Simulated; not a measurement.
## A computed series for BeTe: response to strain

Consider BeTe in the zinc blende structure (space group F-43m, No. 216; a = 5.6635 Å). Axes: x, y, z lie along the cube axes.

Strains are applied to the cell and any free atomic positions relax; under biaxial strain the out-of-plane vector relaxes too.

Calculations: unnamed code, PBE, PAW, cutoff 420 eV, scalar-relativistic without spin-orbit coupling.

| change | out-of-plane strain | band gap | smallest direct gap | electron mass |
|---|---|---|---|---|
| base | – | 2.03 eV | 3.64 eV | 1.9 mₑ along k, 0.26 mₑ across (at X) |
| biaxial strain −3.00 %, plane normal [001], relaxed out of plane | +2.22 % | 1.71 eV | 3.49 eV | 1.7 mₑ along k, 0.26 mₑ across (at X) |
| biaxial strain −1.50 %, plane normal [001], relaxed out of plane | +1.13 % | 1.87 eV | 3.56 eV | 1.8 mₑ along k, 0.26 mₑ across (at X) |
| biaxial strain −1.00 %, plane normal [001], relaxed out of plane | +0.76 % | 1.93 eV | 3.59 eV | 1.8 mₑ along k, 0.26 mₑ across (at X) |
| biaxial strain −0.50 %, plane normal [001], relaxed out of plane | ___ | ___ | ___ | 1.9 mₑ along k, 0.26 mₑ across (at X) |
| biaxial strain +0.50 %, plane normal [001], relaxed out of plane | -0.37 % | 1.97 eV | 3.60 eV | 1.8 mₑ along k, 0.26 mₑ across (at X) |
| biaxial strain +1.50 %, plane normal [001], relaxed out of plane | -1.14 % | 1.87 eV | 3.48 eV | 2.2 mₑ along k, 0.27 mₑ across (at X) |
| biaxial strain +2.00 %, plane normal [001], relaxed out of plane | -1.52 % | 1.83 eV | 3.41 eV | 2.4 mₑ along k, 0.27 mₑ across (at X) |
| biaxial strain +2.50 %, plane normal [001], relaxed out of plane | -1.92 % | 1.78 eV | 3.34 eV | 2.6 mₑ along k, 0.28 mₑ across (at X) |
| biaxial strain +3.00 %, plane normal [001], relaxed out of plane | -2.31 % | 1.74 eV | 3.27 eV | – |

Q: Some entries are withheld; estimate them.

A: 
- biaxial strain −0.50 %, plane normal [001], relaxed out of plane, out-of-plane strain: +0.38 %
- biaxial strain −0.50 %, plane normal [001], relaxed out of plane, band gap: 1.98 eV
- biaxial strain −0.50 %, plane normal [001], relaxed out of plane, smallest direct gap: 3.62 eV

With Te present, leaving out spin-orbit coupling can change the band edges. Masses are band curvatures over ±0.01 Å⁻¹ around the edge. Along k means along the line from Γ to the band edge. Stability against distortions was not tested.
